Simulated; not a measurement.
How far to go with shifted k-point meshes: ZrCl₂ (R3m, 3 atoms in the cell)

```
ZrCl2
1.0
    1.69730     0.97994     6.63895
   -1.69730     0.97994     6.63895
    0.00000    -1.95987     6.63895
Zr Cl
1 2
Cartesian
  0.00000   0.00000   0.05139
  0.00000   0.00000   8.34741
  0.00000   0.00000   4.93360
```

Level of theory: PBEsol, default PAW files made with PBE (plane waves).

Base settings: basis.ecutwfc = 420 eV; kpoints.mp_grid.grid = 9 9 9; hamiltonian.xc = pbesol; hamiltonian.pseudopotentials = {kind: paw} (the program's default PAW files); scf.occupations.method = fermi_dirac; scf.occupations.width = 0.05 eV.

In this ladder: kpoints.mp_grid.shift = 0.5 0.5 0.5.

Only quantities that move along the ladder and can be compared are tabulated.

The count of work is k-points × plane waves × bands × iterations; it is no time. Core times come from one kind of shared machine, to one figure; runs under 30 s give none.

The starting cell comes from a database of computed structures (which also holds hypothetical and non-ambient phases and stackings), without a prior relaxation at this level. Its lattice was rescaled by up to half a per cent. One atom was moved a little off its site on purpose. The program's pressure includes its estimate of the finite-basis (Pulay) stress.

```tsv
kpoints.mp_grid.grid	free energy less the last step's (meV/atom)	pressure (GPa)	largest difference of a force vector from the last step's (eV/Å)	count of work / last	core time / last (rough)
2 2 2	46.55	-1.21	0.542	0.0015	–
3 3 3	17.87	-1.79	0.068	0.0046	–
4 4 4	1.96	-2.09	0.078	0.0077	–
5 5 5	-1.01	-2.07	0.013	0.015	–
6 6 6	0.36	-2.04	0.003	0.022	–
7 7 7	0.16	-2.05	0.001	0.034	–
8 8 8	-0.05	-2.06	0.000	0.046	–
9 9 9	-0.01	-2.05	0.000	0.065	–
10 10 10	0.01	-2.05	0.000	0.085	–
11 11 11	0.00	-2.06	0.000	0.11	–
12 12 12	0.00	-2.05	0.000	0.14	–
13 13 13	0.00	-2.05	0.000	0.18	–
15 15 15	0.00	-2.05	0.000	0.26	0.3
16 16 16	0.00	-2.05	0.000	0.31	0.3
18 18 18	0.00	-2.05	0.000	0.44	0.5
20 20 20	0.00	-2.05	0.000	0.59	0.6
22 22 22	0.00	-2.05	0.000	0.78	0.8
24 24 24	0.00	-2.05	0.000	1.0	1
```

Coarsest kpoints.mp_grid.grid that holds the pressure within 0.5 GPa of the last step, with all finer ones: 3 3 3, at 0.0046 of the last step's count of work; the step before is off by 0.85 GPa.

Coarsest kpoints.mp_grid.grid that holds the free energy within 0.5 meV/atom of the last step, with all finer ones: 6 6 6, at 0.022 of the last step's count of work; the step before is off by 1.0 meV/atom.

Coarsest kpoints.mp_grid.grid that holds the forces within 0.005 eV/Å of the last step, with all finer ones: 6 6 6, at 0.022 of the last step's count of work; the step before is off by 0.013 eV/Å.

Keys are those of the program.
